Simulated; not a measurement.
Start from Sc in the hcp (Mg type) structure (space group P6_3/mmc, No. 194; relaxed with 0.1 eV smearing).

```
CELL_PARAMETERS angstrom
      3.31794     0.00000     0.00000
     -1.65897     2.87342     0.00000
      0.00000     0.00000     5.18600
ATOMIC_POSITIONS crystal
  Sc 0.33333 0.66667 0.75000
  Sc 0.66667 0.33333 0.25000
```

Cartesian axes are those of the cell as printed.

Calculations: unnamed code, PBE, PAW, cutoff 420 eV, no spin-orbit coupling.

Before the change:

```
Property                         Value
-----------------------------  -------
Shortest interatomic distance  3.224 Å
```

Now apply this change: strain tensor (xx, yy, zz, yz, xz, xy) = (−3.70, −0.59, +0.26, +0.66, +1.59, −0.49) %, atoms relaxed at fixed cell.

Q: What does the calculation give for the stress after the change?

A: The stress (xx, yy, zz, yz, xz, xy; compression positive) is (4.1, 2.1, 1.2, -0.4, -0.9, 0.3) GPa.

Q: Predict the new shortest interatomic distance.

A: The shortest interatomic distance decreases by 0.064 Å, from 3.224 Å to 3.160 Å.

Q: What does the calculation give for the largest internal atomic displacement after the change?

A: The largest internal atomic displacement is 0.023 Å.

Q: How does this affect the energy relative to the base?

A: The energy goes up by 15 meV/atom.

No phonon test of stability was made. All final runs are without spin polarisation.
